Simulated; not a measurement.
# AlN (Fm-3m, No. 225, 2 atoms in the cell; start mp-1330; high-pressure phase): smallest direct gap on the k points sampled by level of theory

No measured value is used here.

Unless a cell is named, each level is at its own relaxed cell (PBEsol 8.27, r²SCAN+rVV10 8.20 Å³/atom).

Put these levels in order of the smallest direct gap on the k points sampled that they give for AlN (Fm-3m, No. 225, 2 atoms in the cell; start mp-1330; high-pressure phase), smallest first: G0W0@PBEsol, PBE0, PBEsol, r²SCAN+rVV10.

PBEsol (5.63 eV), r²SCAN+rVV10 (6.56 eV), G0W0@PBEsol (7.48 eV), PBE0 (7.92 eV)

At these levels the smallest gap is indirect and lower: PBEsol 4.55, PBE0 6.77, G0W0@PBEsol 6.56, r²SCAN+rVV10 5.54 eV. Computed values are for a static lattice.  Values are at the level's own relaxed cell; PBE0 at the PBEsol cell; G0W0@PBEsol at the PBEsol cell. Cutoffs and k meshes differ between the levels. The program's density-functional and Hartree–Fock values are scalar-relativistic unless marked +SOC, with PAW data made under PBE.

A start named mp-… is a Materials Project structure, which need not be a measured phase.
